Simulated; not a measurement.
## Na on the C site (diamond host)

Level of theory: PBE, PAW (plane waves to 420 eV). The supercell holds 64 host sites (2×2×2 repeats of the unit cell), with a 2×2×2 shifted k-point sampling for the final energies. Site at the start: the C site. Charged cells carry a point-charge image correction with potential alignment at far atoms. Dielectric constants: PBE linear response of the host. Host gap at this level: 4.13 eV. A cell of this size leaves errors of a few tenths of an eV. The semilocal functional narrows the gap, so deep levels can fall outside it. Spin–orbit coupling is left out. Each state is the lowest found from its start. The neutral defect was started only at 1 μB. Its three electrons in the vacancy-like t2 level could also align to 3 μB, which wasn't tried, so its true ground state may lie below the formation energy given here.

Formation energies E_f are given with the Fermi level at the valence-band maximum. Chemical conditions: host crystal and elements as references (Δμ(C) = 0.14 eV, Δμ(Na) = 0.00 eV; Na taken from its element, since no compound that bounds it was computed at this level; only phases computed here count, gases as isolated molecules at 0 K). Reference phases: C: graphite, Na: bcc Na.

```tsv
charge	moment (μB)	point group	largest move off a lattice site (Å)	image correction with alignment (eV)	E_f, host crystal and elements as references (eV)	above the lowest spin state (eV)
+1†	not spin-polarised	–	0.37	0.39	–	0.00
+1†	0.0	–	0.37	0.39	–	0.00
0	1.0	C3v	0.43	0.00	13.39	0.00
−1†	2.0	–	0.35	0.31	–	0.00
−1†	not spin-polarised	–	0.35	0.32	–	0.35
−2†	1.0	–	0.34	1.37	–	0.00
−3†	not spin-polarised	–	0.34	3.16	–	0.00
```

† Not settled in this cell, so no level is given: charge +1: a level filled in part; charge −1: a level filled in part; charge −2: a level filled in part; charge −3: level within 0.1 eV of a band edge or past it.

Point groups are those of the whole cell at tolerances of 0.03 and 0.1 Å ("near" where only the looser one holds); none is given for unsettled states.

Starting moments that weren't kept: charge +1 began with 2 μB and ended with 0.0.

All states together cost about 24 core-minutes (a rough figure).
